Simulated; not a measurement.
The complex Ru vacancy + Mo on the Ru site in hcp Ru (the Ru site; Ru 2.72 Å away) and its isolated parts, neutral cells.

Computed with PBE, PAW (plane waves to 420 eV). Cell and caveats: 48-site cell; 4×4×4 shifted k-points; finite-size errors of tenths of an eV; the relaxation kept the symmetry of the starting site; flagged in all three runs: a host that isn't quite at rest in this cell.

```
defect             charge  E_f, elements as references (eV)
-----------------  ------  --------------------------------
Ru vacancy              0                              2.78
Mo on the Ru site       0                             -0.22
```

Problem. Is the complex bound, and by how much?

Solution. The complex has E_f = 2.52 eV: 2.78 + -0.22 − (2.52) = 0.04 eV, within the error of this cell, so no clear binding.
